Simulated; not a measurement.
The parent structure is PbTiO₃ (space group P4mm, No. 99).

```yaml
crystal:
  lattice:
    - [3.84192, 0.00000, 0.00000]
    - [0.00000, 3.84192, 0.00000]
    - [0.00000, 0.00000, 4.48707]
  atoms:
    - { symbol: Ti, position: [0.50000, 0.50000, 0.47506] }
    - { symbol: Pb, position: [0.00000, 0.00000, 0.02361] }
    - { symbol: O, position: [0.50000, 0.50000, 0.86311] }
    - { symbol: O, position: [0.50000, 0.00000, 0.37211] }
    - { symbol: O, position: [0.00000, 0.50000, 0.37211] }
```

Cartesian axes are those of the cell as printed.

Method: r2SCAN (PAW, no SOC).

Base values:

- Pressure = -0.01 GPa
- Band gap = 2.15 eV

Modification: uniaxial strain ε_yy = −1.13 %, all other strain components held at zero; the atoms relax in the strained cell.

Question: What does the calculation give for the largest internal atomic displacement after the change?

Answer: The largest internal atomic displacement amounts to 0.011 Å.

Question: What happens to the pressure?

Answer: The pressure (mean of the normal stresses, compression positive) goes up by 1.53 GPa, from -0.01 GPa to 1.52 GPa.

Question: What does the calculation give for the energy relative to the base after the change?

Answer: The energy goes up by 1.2 meV/atom.

Question: Estimate the effect on the band gap.

Answer: The band gap shrinks by 0.03 eV, from 2.15 eV to 2.12 eV.

Spin-orbit coupling, missing from the scalar runs, can matter with Pb. No phonon test of stability was made. The final runs are not spin-polarised.
